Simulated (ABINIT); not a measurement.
# Worked example: self-consistent single point of AgCl (Fm-3m, 2 atoms in the cell) in ABINIT

Computed with PBE, norm-conserving pseudopotentials (PseudoDojo nc-sr-05 PBE standard) (plane waves; ABINIT).

This input was run:

```
# AgCl, PseudoDojo nc-sr-05 PBE standard
pp_dirpath "./"
pseudos "Ag.upf, Cl.upf"
acell 3*1.0
rprim
         0.0000000000    5.2177700459    5.2177700459
         5.2177700459    0.0000000000    5.2177700459
         5.2177700459    5.2177700459   -0.0000000000
natom 2
ntypat 2
znucl 47 17
typat 1 2
xred
         0.0000000000    0.0000000000    0.0000000000
         0.5000000000    0.5000000000    0.5000000000
ecut 82 Ry
ixc 11
occopt 3
tsmear 0.02 eV
nband 18
kptopt 1
ngkpt 5 5 5
nshiftk 1
shiftk 0 0 0
nstep 50
toldfe 1.0e-09
prtwf 0
prtden 0
```

Output (repeated stretches shortened):

```
 Symmetries : space group Fm -3 m (#225); Bravais cF (face-center cubic)

 -outvars: echo values of preprocessed input variables --------
            acell      1.0000000000E+00  1.0000000000E+00  1.0000000000E+00 Bohr
             ecut      4.10000000E+01 Hartree
              ixc          11
         kptrlatt        5    0    0      0    5    0      0    0    5
          kptrlen      3.68952058E+01
            natom           2
            nband          18
            ngfft          45      45      45
             nkpt          10
            nstep          50
             nsym          48
           ntypat           2
           occopt           3
            rprim      0.0000000000E+00  5.2177700459E+00  5.2177700459E+00
                       5.2177700459E+00  0.0000000000E+00  5.2177700459E+00
                       5.2177700459E+00  5.2177700459E+00 -0.0000000000E+00
          spgroup         225
           toldfe      1.00000000E-09 Hartree
           tsmear      7.34986508E-04 Hartree
            typat      1  2
             xred      0.0000000000E+00  0.0000000000E+00  0.0000000000E+00
                       5.0000000000E-01  5.0000000000E-01  5.0000000000E-01
            znucl       47.00000   17.00000

== DATASET  1 ==================================================================

 Exchange-correlation functional for the present dataset will be:
  GGA: Perdew-Burke-Ernzerhof functional - ixc=11
 Citation for XC functional:
  J.P.Perdew, K.Burke, M.Ernzerhof, PRL 77, 3865 (1996)

 Real(R)+Recip(G) space primitive vectors, cartesian coordinates (Bohr,Bohr^-1):
 R(1)=  0.0000000  5.2177700  5.2177700  G(1)= -0.0958264  0.0958264  0.0958264
 R(2)=  5.2177700  0.0000000  5.2177700  G(2)=  0.0958264 -0.0958264  0.0958264
 R(3)=  5.2177700  5.2177700  0.0000000  G(3)=  0.0958264  0.0958264 -0.0958264
 Unit cell volume ucvol=  2.8410888E+02 bohr^3
 Angles (23,13,12)=  6.00000000E+01  6.00000000E+01  6.00000000E+01 degrees

 getcut: wavevector=  0.0000  0.0000  0.0000  ngfft=  45  45  45
         ecut(hartree)=     41.000   => boxcut(ratio)=   2.06869

12 -101130 2 -1 1538                          pspcod,pspxc,lmax,lloc,mmax
     nproj     2     2     2

12 -101130 2 -1 1028                          pspcod,pspxc,lmax,lloc,mmax
     nproj     2     2     2

   9.53821811E+02                                ecore*ucvol(ha*bohr**3)

_setup2: Arith. and geom. avg. npw (full set) are    3562.680    3562.669

--- !BeginCycle
solver: {iscf: 7, nstep: 50, nline: 4, wfoptalg: 0, }
tolerances: {toldfe: 1.00E-09, }
...

     iter   Etot(hartree)      deltaE(h)  residm     vres2
 ETOT  1  -171.31315660981    -1.713E+02 1.198E-01 7.724E+01
 ETOT  2  -171.44545360188    -1.323E-01 8.734E-03 1.538E+01
 ETOT  3  -171.44798094627    -2.527E-03 7.757E-04 1.625E+00
 ETOT  4  -171.44817663739    -1.957E-04 6.380E-04 4.769E-01
 ETOT  5  -171.44823095895    -5.432E-05 8.273E-05 5.078E-02
 ETOT  6  -171.44823968062    -8.722E-06 2.279E-04 1.021E-04
 ETOT  7  -171.44823968876    -8.144E-09 6.641E-05 2.244E-06
 ETOT  8  -171.44823968899    -2.289E-10 2.004E-04 6.594E-08
 ETOT  9  -171.44823968901    -1.177E-11 5.284E-05 5.865E-10

 At SCF step    9, etot is converged :
  for the second time, diff in etot=  1.177E-11 < toldfe=  1.000E-09

 Cartesian components of stress tensor (hartree/bohr^3)
  sigma(1 1)= -7.59830462E-05  sigma(3 2)=  0.00000000E+00
  sigma(2 2)= -7.59830462E-05  sigma(3 1)=  0.00000000E+00
  sigma(3 3)= -7.59830462E-05  sigma(2 1)=  0.00000000E+00

 ----iterations are completed or convergence reached----

 reduced coordinates (array xred) for    2 atoms
       0.000000000000      0.000000000000      0.000000000000
       0.500000000000      0.500000000000      0.500000000000
 cartesian forces (eV/Angstrom) at end:
    1     -0.00000000000000    -0.00000000000000    -0.00000000000000
    2     -0.00000000000000    -0.00000000000000    -0.00000000000000
 frms,max,avg= 0.0000000E+00 0.0000000E+00   0.000E+00  0.000E+00  0.000E+00 e/A
 length scales=  1.000000000000  1.000000000000  1.000000000000 bohr
              =  0.529177208590  0.529177208590  0.529177208590 angstroms
 Fermi (or HOMO) energy (hartree) =   0.19341   Average Vxc (hartree)=  -0.37876
 Eigenvalues (hartree) for nkpt=  10  k points:
 kpt#   1, nband= 18, wtk=  0.00800, kpt=  0.0000  0.0000  0.0000 (reduced coord)
  -3.12149   -1.78113   -1.78113   -1.78113   -0.38151    0.08654    0.08654    0.08654
   0.08811    0.08811    0.09120    0.09120    0.09120    0.21165    0.57114    0.57114
   0.57114    0.63427
      occupation numbers for kpt#   1
   2.00000    2.00000    2.00000    2.00000    2.00000    2.00000    2.00000    2.00000
   2.00000    2.00000    2.00000    2.00000    2.00000    0.00000    0.00000    0.00000
   0.00000    0.00000
 prteigrs : prtvol=0 or 1, do not print more k-points.

--- !EnergyTerms
comment             : Components of total free energy in Hartree
kinetic             :  5.89423463424694E+01
hartree             :  5.01953204463577E+01
xc                  : -2.76759895367708E+01
Ewald energy        : -1.03955443545320E+02
psp_core            :  3.35724045706374E+00
local_psp           : -1.52506490756171E+02
non_local_psp       :  1.94776903366683E-01
internal            : -1.71448239689005E+02
'-kT*entropy'       : -7.62278180718240E-15
total_energy        : -1.71448239689005E+02
total_energy_eV     : -4.66534386229880E+03
band_energy         : -1.63421823827895E+01
...

-Cartesian components of stress tensor (GPa)         [Pressure=  2.2355E+00 GPa]
- sigma(1 1)= -2.23549802E+00  sigma(3 2)=  0.00000000E+00
- sigma(2 2)= -2.23549802E+00  sigma(3 1)=  0.00000000E+00
- sigma(3 3)= -2.23549802E+00  sigma(2 1)=  0.00000000E+00

 Calculation completed.
```

The run converged in 9 iterations.

The starting cell has typed, rounded lattice constants, without a prior relaxation at this level. Its lattice was rescaled by up to half a per cent.
